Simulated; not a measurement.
A self-consistent single point of GaAgS2 (I-42d, 8 atoms in the cell) with the unnamed code.

Computed with PBE, PAW files (plane waves; the unnamed code).

The change in words: lattice scaled by 1.03. Reference geometry:
```
CELL_PARAMETERS angstrom
     -2.72937     2.72937     5.37875
      2.72937    -2.72937     5.37875
      2.72937     2.72937    -5.37875
ATOMIC_POSITIONS crystal
  Ag 0.75000 0.25000 0.50000
  Ag 0.00000 0.00000 0.00000
  Ga 0.25000 0.75000 0.50000
  Ga 0.50000 0.50000 0.00000
  S  0.13240 0.12500 0.50740
  S  0.61760 0.62500 0.49260
  S  0.37500 0.86760 0.99260
  S  0.87500 0.38240 0.00740
```

Reference input (self-consistent single point, DFT, PBE, plane waves, PAW files): kpoints.mp_grid.grid = 7 7 7; hamiltonian.xc = pbe; hamiltonian.pseudopotentials = {kind: paw} (the program's default PAW files); scf.occupations.method = gaussian; scf.occupations.width = 0.136 eV. This run's input differs from it in these lines:

```diff
@@ -3,5 +3,5 @@
   lattice:
-    - [-2.72937000, 2.72937000, 5.37875300]
-    - [2.72937000, -2.72937000, 5.37875300]
-    - [2.72937000, 2.72937000, -5.37875300]
+    - [-2.81125100, 2.81125100, 5.54011600]
+    - [2.81125100, -2.81125100, 5.54011600]
+    - [2.81125100, 2.81125100, -5.54011600]
   atoms:
```

Output (repeated stretches shortened):

```
SCF iter   1: F=—  HF=-26359.464864 eV  |F-HF|=—  |Δ(HF+E_count)|=         —  Δρ=3.71e-2  dr2=1.33e0  ethr=3.10e-3  ⟨swp⟩=6.7  Hψ=8486  notcnv=0
all-band conjugate gradients solve this SCF's bands
preconditioner: auto → Resta (q_TF=auto, 2.433 Å⁻¹)
SCF iter   2: F=—  HF=-26359.259993 eV  |F-HF|=—  |Δ(HF+E_count)|=   2.05e-1  Δρ=1.97e-2  dr2=4.00e-1  ethr=1.51e-3  ⟨swp⟩=2.0  Hψ=2527  notcnv=0
   [... lines left out ...]
SCF iter   6: F=—  HF=-26359.200355 eV  |F-HF|=—  |Δ(HF+E_count)|=   1.05e-3  Δρ=2.37e-4  dr2=1.41e-4  ethr=1.05e-6  ⟨swp⟩=2.0  Hψ=3420  notcnv=0
SCF iter   7: F=—  HF=-26359.200497 eV  |F-HF|=—  |Δ(HF+E_count)|=   1.43e-4  Δρ=1.30e-4  dr2=2.62e-5  ethr=1.60e-7  ⟨swp⟩=2.5  Hψ=3249  notcnv=0
SCF iter   8: F=—  HF=-26359.200506 eV  |F-HF|=—  |Δ(HF+E_count)|=   8.40e-6  Δρ=2.52e-5  dr2=1.29e-6  ethr=2.97e-8  ⟨swp⟩=2.0  Hψ=3799  notcnv=0  defer=139
SCF iter   9: F=-26359.200508 eV  HF=-26359.200508 eV  |F-HF|=1.13e-7  |Δ(HF+E_count)|=   2.77e-6  Δρ=5.00e-6  dr2=4.57e-8  ethr=1.14e-10  ⟨swp⟩=10.7  Hψ=11154  notcnv=0
SCF 1 converged in 9 iterations: F = -26359.200508 eV  dr2 = 4.57e-8
Free energy (F): -26359.200508 eV
Internal energy: -26359.200434 eV  (E = F + TS)
E sigma→0 (E₀):  -26359.200471 eV
Entropy (-TS):   -0.000074 eV (-0.009 meV/atom)
Fermi energy:    7.516652 eV
--- Forces (eV/Å), atoms counted from 1 ---
  atom   1  Ag    -0.00000000    -0.00000000     0.00000000
  atom   2  Ag    -0.00000000     0.00000000     0.00000000
  atom   3  Ga    -0.00000000     0.00000000     0.00000000
  atom   4  Ga    -0.00000000     0.00000000     0.00000000
  atom   5  S      0.00000000     1.34807149     0.00000000
  atom   6  S     -0.00000000    -1.34807149     0.00000000
  atom   7  S     -1.34807149     0.00000000     0.00000000
  atom   8  S      1.34807149     0.00000000     0.00000000
--- Stress (GPa, compression-positive) ---
        0.735359      -0.000000       0.000000
        0.000000       0.735359       0.000000
        0.000000       0.000000       0.041975
  P = ⅓ Tr σ = 0.5042 GPa (5.042 kbar)
  The stress holds the Pulay correction. Without it, at fixed plane waves, as pw.x and ABINIT print it: P = 0.4587 GPa
```

The run converged in 9 iterations. Against the reference run the free energy drops by 44.5 meV/atom, the pressure goes from 7.78 to 0.50 GPa and the largest force goes from 1.520 to 1.348 eV/Å.

The starting cell was generated: these elements placed on a structure prototype, without a prior relaxation; it need not be a known phase or ordering of this composition. For this run, on top of that: lattice scaled by 1.03. Forces in this geometry exceed 1 eV/Å. The unnamed code's pressure includes its estimate of the finite-basis (Pulay) stress. A gap is left out here, as mesh or smearing make it unsure.

Cost on one core of a shared machine: roughly 30 s.

Keys are those of the unnamed code.
